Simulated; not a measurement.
Formation energy of the bound charge states of Mg_Si in 4H silicon carbide (start: the Si(h) site; 96-site cell, 2×2×2 shifted sampling) against the Fermi level, C-rich (Δμ(Si) = -0.41 eV, Δμ(Mg) = -0.034 eV, bounded by antifluorite Mg2Si; only phases computed here count, gases as isolated molecules at 0 K). All values below come from PBE, PAW (plane waves to 420 eV).

Details: 96-site cell; 2×2×2 shifted k-points; host gap 2.23 eV; charged states image-corrected; the neutral state is a broken-symmetry one with local moments but no net spin (a start with two unpaired electrons fell to it, so no triplet energy is at hand); energies good to tenths of an eV; flagged in the runs: a doubtful potential alignment, a host whose relaxation on this sampling wasn't shown to rest, a strain field that reaches the edge of the cell.

Left out: charge +1 (level within 0.1 eV of a band edge or past it).

| E_F − E_VBM (eV) | q = 0 | q = −1 | q = −2 |
|---|---|---|---|
| 0.00 | 4.06 | 4.38 | 5.28 |
| 0.28 | 4.06 | 4.10 | 4.72 |
| 0.56 | 4.06 | 3.82 | 4.17 |
| 0.83 | 4.06 | 3.54 | 3.61 |
| 1.11 | 4.06 | 3.26 | 3.06 |
| 1.39 | 4.06 | 2.98 | 2.50 |
| 1.67 | 4.06 | 2.71 | 1.94 |
| 1.95 | 4.06 | 2.43 | 1.39 |
| 2.23 | 4.06 | 2.15 | 0.83 |

Crossings of the lowest lines: (0/−1) at 0.32 eV; (−1/−2) at 0.91 eV.
